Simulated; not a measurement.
BeSe under load (space group R3m), the program with PBEsol with spin-orbit coupling, rigid bands. Condition of this run: uniaxial stress along [111] of 2 GPa (compression positive) (the target of the relaxation). Band gap 2.25 eV, N_c = 1.87e19 cm⁻³ and N_v = 9.82e18 cm⁻³ at 300 K, conductivity masses of 0.348 mₑ (electrons) and 0.487 mₑ (holes), both averaged over directions; under this load holes are much lighter along [111] than across it. Take k_BT = 0.02585 eV.

**Question.** What thermal injection velocity √(2k_BT/πm) limits a ballistic channel?

**Answer.** 9.12e6 cm/s for electrons and 7.71e6 cm/s for holes, a ratio of √(m_h/m_e) = 1.18, for dilute carriers and the averaged masses. A real channel's value depends on its direction, above all for holes.

**Question.** What built-in voltage has an abrupt junction with N_A = 1e16 and N_D = 1e17 cm⁻³, all dopants ionised?

**Answer.** V_bi = E_g/e − (k_BT/e) ln(N_c N_v/(N_A N_D)) = 2.25 − 0.02585 × 12.12 = 1.94 V, for the computed gap.

**Question.** A film of it is 8 nm thick. Estimate the confinement energies in an infinite well.

**Answer.** ħ²π²/(2m t²) = 0.376 eV·nm²/(m/mₑ × t²) gives 16.9 meV for electrons and 12.1 meV for holes, so the gap would widen to about 2.28 eV. Finite barriers and nonparabolic bands lower this, and with several valleys or bands the heaviest mass along the normal sets the lowest level, not this average.

Rigid bands with the computed gap; masses take one relaxation time for all states.
